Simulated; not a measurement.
Base system: Na$_{2}$S in the anti-fluorite structure (space group Fm-3m, No. 225; a = 6.568 Å). Axes: x, y, z lie along the cube axes.

Structures relaxed with Kohn–Sham DFT with the PBE functional, run with PAW and 420 eV plane waves, no spin-orbit coupling.

Base:

Simulated powder pattern, Co Kα, λ = 1.79026 Å (kinematic, ideal powder, no thermal factors, no anomalous dispersion; the 8 strongest lines at most, above 2 %, up to 2θ = 90°):

| 2θ (°) | I/Imax (%) | hkl |
|---|---|---|
| 27.31 | 48 | (111) |
| 31.64 | 4.6 | (200) |
| 45.35 | 100 | (220) |
| 53.75 | 18 | (311) |
| 66.07 | 15 | (400) |
| 72.89 | 7.1 | (331) |
| 83.77 | 30 | (422) |

The change: biaxial strain +2.50 %, plane normal [001], relaxed out of plane (Cartesian); in-plane vectors clamped, the third vector and the atoms free.

### Question
How do the reflections move or split?

### Answer

Simulated powder pattern, Co Kα, λ = 1.79026 Å (kinematic, ideal powder, no thermal factors, no anomalous dispersion; the 8 strongest lines at most, above 2 %, up to 2θ = 90°):

```json
[
 {"2θ (°)": "26.99", "I/Imax (%)": "73", "hkl": "(111)"},
 {"2θ (°)": "44.18", "I/Imax (%)": "53", "hkl": "(220)"},
 {"2θ (°)": "45.10", "I/Imax (%)": "100", "hkl": "(202)"},
 {"2θ (°)": "52.54", "I/Imax (%)": "19", "hkl": "(311)"},
 {"2θ (°)": "54.14", "I/Imax (%)": "8.8", "hkl": "(113)"},
 {"2θ (°)": "64.26", "I/Imax (%)": "16", "hkl": "(400)"},
 {"2θ (°)": "81.94", "I/Imax (%)": "31", "hkl": "(422)"},
 {"2θ (°)": "83.88", "I/Imax (%)": "15", "hkl": "(224)"}
]
```

The indices refer to the base's conventional cell; one index is shown for lines that coincide. The space group is now I4/mmm (No. 139).

No phonon test of stability was made.
